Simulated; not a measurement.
**Al: response to strain**

Start from Al in the fcc (Cu type) structure (space group Fm-3m, No. 225; a = 3.9839 Å; relaxed with 0.1 eV smearing). Axes: x, y, z lie along the cube axes.

Strains are applied to the cell and any free atomic positions relax; under biaxial strain the out-of-plane vector relaxes too.

All numbers come from DFT with LDA, PAW potentials and a 420 eV plane-wave cutoff, spin-orbit coupling left out.

Candidates:
(a) biaxial strain +0.83 %, plane normal [111], relaxed out of plane
(b) biaxial strain −1.25 %, plane normal [111], relaxed out of plane
(c) biaxial strain +2.50 %, plane normal [111], relaxed out of plane
(d) biaxial strain −1.67 %, plane normal [111], relaxed out of plane

Notes on the quantities. in-plane stress: mean in-plane stress (compression positive).

Order them by in-plane stress, lowest first.

(c) biaxial strain +2.50 %, plane normal [111], relaxed out of plane (-2.7 GPa), (a) biaxial strain +0.83 %, plane normal [111], relaxed out of plane (-1.0 GPa), (b) biaxial strain −1.25 %, plane normal [111], relaxed out of plane (+1.7 GPa), (d) biaxial strain −1.67 %, plane normal [111], relaxed out of plane (+2.4 GPa)

Stability against distortions was not tested.
